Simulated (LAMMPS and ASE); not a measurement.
Interatomic potentials scored against PBE on 6 thermal frames of a melt or glass made from NiSi2 (fluorite), 96 atoms, from CHGNet MD at 1370 K and 0 GPa (started from the melt; by its diffusion the run was liquid).

Reference: DFT, PBE, plane waves, the unnamed code's default PAW set, run with the unnamed code at one k-point, whose own sampling error enters the misses (most for metals); rms force 0.93 eV/Å, static pressure 1.0 GPa, which carries the basis error of a finite cutoff. Potentials ran in LAMMPS and ASE. The frames were drawn by MD with CHGNet 0.3.0, so they lie where that potential goes, which can favour it. The MPtrj networks were trained on PBE and PBE+U, and their training set holds relaxations of crystals, many of these compositions among them. Potentials trained on another functional, or fitted to measurement, also carry the gap between that and the reference.

- SevenNet-l3i5: SevenNet-l3i5, trained on MPtrj
- CHGNet 0.3.0: CHGNet 0.3.0, trained on MPtrj (PBE and PBE+U)
- CHGNet r2SCAN: CHGNet transfer-learned on r2SCAN data
- SevenNet-0: SevenNet-0, trained on MPtrj

```json
[
 {"potential": "SevenNet-l3i5", "force RMSE (eV/Å)": "0.26", "RMSE over rms force": "0.28", "force correlation": "0.97", "relative energy RMSE (meV/atom)": "3.3", "static pressure miss (GPa)": "-1.8"},
 {"potential": "SevenNet-0", "force RMSE (eV/Å)": "0.27", "RMSE over rms force": "0.30", "force correlation": "0.96", "relative energy RMSE (meV/atom)": "4.1", "static pressure miss (GPa)": "-0.7"},
 {"potential": "CHGNet 0.3.0", "force RMSE (eV/Å)": "0.29", "RMSE over rms force": "0.31", "force correlation": "0.95", "relative energy RMSE (meV/atom)": "7.5", "static pressure miss (GPa)": "-3.3"},
 {"potential": "CHGNet r2SCAN", "force RMSE (eV/Å)": "0.53", "RMSE over rms force": "0.57", "force correlation": "0.87", "relative energy RMSE (meV/atom)": "12", "static pressure miss (GPa)": "-7.1"}
]
```
